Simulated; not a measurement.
Step 3 of the relaxation of Ge on the In site in bixbyite In2O3, charge +1: positions (Å) and forces (eV/Å). Computed with PBE, PAW (plane waves to 420 eV). 2×2×2 Γ-centred k-points, no spin polarisation. The relaxation began from host sites, with small random moves.

```
80
Lattice="10.2897 0.0000 0.0000 0.0000 10.2897 0.0000 0.0000 0.0000 10.2897" Properties=species:S:1:pos:R:3:forces:R:3 pbc="T T T"
In     0.0302     2.5927     4.7579   -0.1010   -0.0058    0.1191
In     0.0171     2.5373     9.9550   -0.1021    0.0395   -0.1299
In    -0.0135     7.6990     0.3408   -0.0321   -0.0138   -0.0174
In     0.0079     7.7037     5.4846   -0.0249   -0.0094    0.0162
In     0.3412    -0.0138     7.7025   -0.0256   -0.0370   -0.0260
In     0.3893     5.1156     2.5491   -0.1062    0.1011    0.0232
In     2.5515     0.3896     5.1186    0.0063   -0.1159    0.1006
Ge     2.5732     2.5740     2.5763    0.0051   -0.0078   -0.0039
In     2.5721     2.5747     7.7193   -0.0043    0.0095    0.0008
In     2.5979     4.7595     0.0302   -0.0198    0.0958   -0.0971
In     2.6095     5.4843     5.1304   -0.0349    0.1222    0.0853
In     2.5738     7.7193     2.5741   -0.0006   -0.0129   -0.0016
In     2.5736     7.7183     7.7170   -0.0015   -0.0011    0.0058
In     2.5368     9.9536     0.0176    0.0353   -0.1138   -0.0887
In     4.7570     0.0292     2.5953    0.1137   -0.0828    0.0151
In     4.8049     5.1600     7.7370    0.0254    0.0551    0.0085
In     5.1157     2.5507     0.3909    0.1041    0.0068   -0.1103
In     5.1323     2.6096     5.4864    0.0723   -0.0330    0.0967
In     5.1616     7.7363     4.8030    0.0147    0.0056    0.0330
In     5.1397     7.7352     9.9486    0.0229   -0.0149   -0.0084
In     5.4851     0.0074     7.7025    0.0192   -0.0239    0.0017
In     5.4855     5.1299     2.6095    0.1030    0.0860   -0.0388
In     7.6991     0.3401    -0.0145   -0.0140    0.0027   -0.0203
In     7.7196     2.5752     2.5731   -0.0005   -0.0250   -0.0005
In     7.7167     2.5738     7.7205    0.0183   -0.0053   -0.0145
In     7.7365     4.8042     5.1608    0.0260    0.0173    0.0260
In     7.7032     5.4870     0.0062   -0.0028    0.0048   -0.0306
In     7.7168     7.7170     2.5718    0.0102    0.0144    0.0022
In     7.7183     7.7186     7.7170   -0.0006   -0.0047   -0.0033
In     7.7336     9.9481     5.1403    0.0021    0.0216   -0.0021
In     9.9516     0.0133     2.5362   -0.1146   -0.0518    0.0513
In     9.9490     5.1391     7.7324   -0.0012    0.0188   -0.0030
O      1.1326     1.5951     6.3145    0.0353    0.0393   -0.0892
O      1.2646     3.3939     1.2957    0.1978   -0.1474    0.1952
O      1.1528     6.6781     3.9378    0.0253   -0.0107   -0.0258
O      1.1291     8.6913     9.0823   -0.0026    0.0316    0.0250
O      1.2963     1.2603     3.3971    0.1890    0.2108   -0.1606
O      1.2059     3.9967     8.7600    0.0441   -0.0399    0.0150
O      1.2252     6.2581     6.7277    0.0074   -0.0053    0.0049
O      1.1934     9.1241     1.5988    0.0368    0.0000    0.0050
O      1.5971     1.1957     9.1249    0.0214    0.0110    0.0243
O      1.7505     3.8516     3.8835    0.1726   -0.1963   -0.1934
O      1.5978     6.3109     1.1324    0.0256   -0.0649    0.0368
O      1.5902     9.0876     6.2592   -0.0014    0.0155   -0.0056
O      3.3908     1.2967     1.2676   -0.1421    0.1720    0.1787
O      3.5476     3.9563     6.3146   -0.0015   -0.0594   -0.0139
O      3.5573     6.3488     9.1772    0.0039   -0.0029    0.0050
O      3.5512     9.1254     4.0150   -0.0397    0.0774   -0.0343
O      3.9383     1.1533     6.6815   -0.0236    0.0378   -0.0257
O      3.8535     3.8834     1.7538   -0.2046   -0.1986    0.1512
O      3.9526     6.3102     3.5470   -0.0243    0.0048   -0.0053
O      3.9205     9.1784     8.7093   -0.0070    0.0164   -0.0088
O      3.8847     1.7537     3.8542   -0.2061    0.1505   -0.1862
O      4.0129     3.5505     9.1271   -0.0267   -0.0356    0.0696
O      4.0194     6.7475     6.3554    0.0003   -0.0380   -0.0393
O      3.9965     8.7590     1.2090   -0.0486    0.0133    0.0150
O      6.2572     1.5901     9.0894   -0.0066   -0.0012    0.0039
O      6.3137     3.5472     3.9523   -0.0141   -0.0013   -0.0129
O      6.2585     6.7290     1.2229   -0.0078    0.0022    0.0176
O      6.2874     8.7131     6.3531    0.0103    0.0057    0.0236
O      6.3086     1.1342     1.5981   -0.0564    0.0280    0.0178
O      6.3564     4.0192     6.7454   -0.0429   -0.0027   -0.0235
O      6.3558     6.2889     8.7109    0.0011   -0.0016    0.0079
O      6.3477     9.1781     3.5554    0.0055   -0.0045    0.0019
O      6.7294     1.2255     6.2579   -0.0028    0.0064    0.0012
O      6.6782     3.9394     1.1512   -0.0058   -0.0241    0.0334
O      6.7450     6.3556     4.0179   -0.0173   -0.0416    0.0013
O      6.7228     9.0823     9.1461   -0.0011   -0.0146   -0.0009
O      8.7603     1.2073     3.9934   -0.0087    0.0080   -0.0228
O      8.7079     3.9212     9.1774   -0.0086   -0.0048    0.0171
O      8.7134     6.3537     6.2882   -0.0006    0.0200   -0.0084
O      8.6903     9.0801     1.1267    0.0295    0.0209   -0.0007
O      9.0791     1.1280     8.6920    0.0424   -0.0047    0.0302
O      9.1279     4.0111     3.5518    0.0624   -0.0076   -0.0498
O      9.0891     6.2566     1.5901   -0.0022    0.0070   -0.0065
O      9.0824     9.1481     6.7223   -0.0107   -0.0054    0.0044
O      9.1234     1.5976     1.1942    0.0111    0.0103    0.0237
O      9.1786     3.5540     6.3467   -0.0108    0.0129    0.0152
O      9.1480     6.7242     9.0806    0.0010   -0.0028   -0.0053
O      9.1773     8.7086     3.9192    0.0099   -0.0280    0.0050
```

The cell's energy here lies 0.026 eV above the relaxed end, reached after 5 steps.
